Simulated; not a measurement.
Adsorption energy and surface dipole of S on the 1x1 (001) (indexed on the two-atom tetragonal cell) surface of TiAl (cut with top plane Al), one in a 2x2 cell, started at the site 'hollow Al-Al-Al-Al over Ti at depth 1.9 Å', worked from the runs' numbers; total energies count from the potentials' own zero.

Method: PBE (plane waves to 420 eV, PAW).

Set-up: 21 atoms, 7.9 Å thick at the start under the adsorbate (thin: gaps and levels are the slab's own); mesh 5x5x1; 0.1 eV smearing; dipole correction on; 8 atoms held, the rest relaxed; symmetry of the start imposed; no spin, no spin-orbit, no U, no dispersion correction. At the end it is bonded to 4 Al. In PBE it is, or lies within 0.03 eV of, the lowest of the starts that converged.

```tsv
quantity	value
slab with the adsorbate	-27353.043 eV
clean slab, same cell and mesh	-26448.894 eV
reference, ⅛ S8(g)	-902.050 eV
area of the cell	31.93 Å²
change of the step from the bottom to the top vacuum level	0.246 eV
```

**Question.** What is the adsorption energy against this reference?

**Answer.** E(slab + adsorbate) − E(slab) − E(reference) = -2.10 eV, so in this state the adsorbate is more stable than in the reference, at a coverage of 3.13 a nm².

**Question.** What dipole does adsorption add to the slab along the outward normal (Helmholtz relation, ε₀ = 0.005526 e/(V·Å))?

**Answer.** p = −ε₀·A·ΔV = -0.043 e·Å = -0.21 D; its negative end points to the vacuum, which raises the vacuum level.
